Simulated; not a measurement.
ZrMo2 (Fd-3m, No. 227) was calculated with PBE (PAW).

Run with plane-wave cutoff 520 eV, no spin polarisation, scalar-relativistic PAW data made under PBE.

Computed at the level's own relaxed cell.

Question: Estimate the equilibrium lattice constant a that the calculation returns.

Answer: 
- equilibrium lattice constant a: 7.610 Å

Note: the relaxation could not lower the start's symmetry, so the cell can be a saddle point above a distorted one.

Computing time: very roughly 60 core-seconds.
